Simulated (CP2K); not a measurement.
A worked fit of the energy of slabs against their depth, with one run withheld: the (001) slab of KBr (cut from a parent of space group no. 225; 4 atoms in the cell)

```xyz
4
Lattice="4.6436 0.0000 0.0000 -4.6436 4.6436 0.0000 0.0000 0.0000 17.2835" Properties=species:S:1:pos:R:3 pbc="T T T"
Br    -2.3218     2.3218    10.2835
Br     0.0000     0.0000     7.0000
K      0.0000     0.0000    10.2835
K     -2.3218     2.3218     7.0000
```
(The smallest cell of the table.)

Level of theory: PBE, GPW, DZVP-MOLOPT-SR-GTH basis, GTH-PBE potentials (GTH_POTENTIALS) (CP2K).

Base settings: CUTOFF = 500 Ry; REL_CUTOFF = 50 Ry; SMEAR/METHOD = FERMI_DIRAC; ELECTRONIC_TEMPERATURE = 116.05 K; KPOINTS/SCHEME = MONKHORST-PACK 3 3 1; XC_FUNCTIONAL = PBE; Br/BASIS_SET = DZVP-MOLOPT-SR-GTH-q7; Br/POTENTIAL = GTH-PBE-q7; K/BASIS_SET = DZVP-MOLOPT-SR-GTH-q9; K/POTENTIAL = GTH-PBE-q9.

The starting cell has typed, rounded lattice constants, without a prior relaxation at this level. The slab is cut from that crystal, and its faces are unrelaxed. Its lattice was rescaled by up to half a per cent. Spin polarisation is off, though cut faces can carry moments; a gap of a slab can lie between surface states. Values carry the incompleteness of an atom-centred basis.

Deep slabs follow E = 2Aγ + N·e, so a straight line through E against N gives the surface energy without a separate bulk run; a round N·e is taken off to keep the numbers short. The area A is 21.563 Å².

| atoms N | E − N·(-568.789 eV) (eV) |
|---|---|
| 4 | 0.2039 |
| 8 | ? |
| 12 | 0.1013 |
| 16 | 0.0487 |
| 20 | -0.0039 |

### Question
Fit the line to the 4 rows given and predict the withheld one.

### Answer
Means: x̄ = 13.000, ȳ = 0.087500. Σ(x − x̄)(y − ȳ) = -1.818 and Σ(x − x̄)² = 140.0, so b = -0.01298 and a = ȳ − b·x̄ = 0.25624; γ = a/2A = 0.095 J/m² (unrelaxed) and e = -568.8020 eV per atom. The largest residual of the fitted rows is 0.00082. At x = 8 the line gives 0.1524 eV. The run gave 0.1539 eV, a miss of 0.0015 eV. The rows were chosen because the form fits them, the withheld one included, so this shows the method and is no test of the form.
